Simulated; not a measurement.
Antifluorite Li₂Te, treated with HSE06 (plane waves, PAW).

Settings: plane-wave cutoff 460 eV, 8×8×8 k mesh, Fermi–Dirac smearing 0.01 eV, scalar-relativistic PAW data made under PBE.

A third-order Birch–Murnaghan fit to the energies gives V0 = 22.679 Å³/atom, B0 = 27.3 GPa, B′ = 3.9.

```
V (Å³/atom)  P (GPa)
-----------  -------
21.542           [?]
22.108           [?]
22.414         0.327
22.675         0.003
23.242           [?]
23.809           [?]
```

Q: Estimate the withheld pressures from this fit; the answers are the runs' own values.

A: 
- 21.542, P (GPa): 1.553
- 22.108, P (GPa): 0.730
- 23.242, P (GPa): -0.641
- 23.809, P (GPa): -1.210

The formula P = (3/2) B0 (x^(7/3) − x^(5/3)) [1 + (3/4)(B′ − 4)(x^(2/3) − 1)] with x = V0/V meets the computed pressures within 0.01 GPa when these rounded values are put in.

Measured, for comparison: equilibrium volume per atom 23.06 Å³/atom (temperature not stated, no zero-point or thermal correction; as tabulated in Syrotyuk et al. (2015), arXiv:1510.06546). Computed less measured: equilibrium volume per atom -1.6 %. A static lattice is as a rule a little smaller and stiffer than an uncorrected measurement, which can account for part of this in the equilibrium volume per atom.

Spin–orbit coupling is not included.
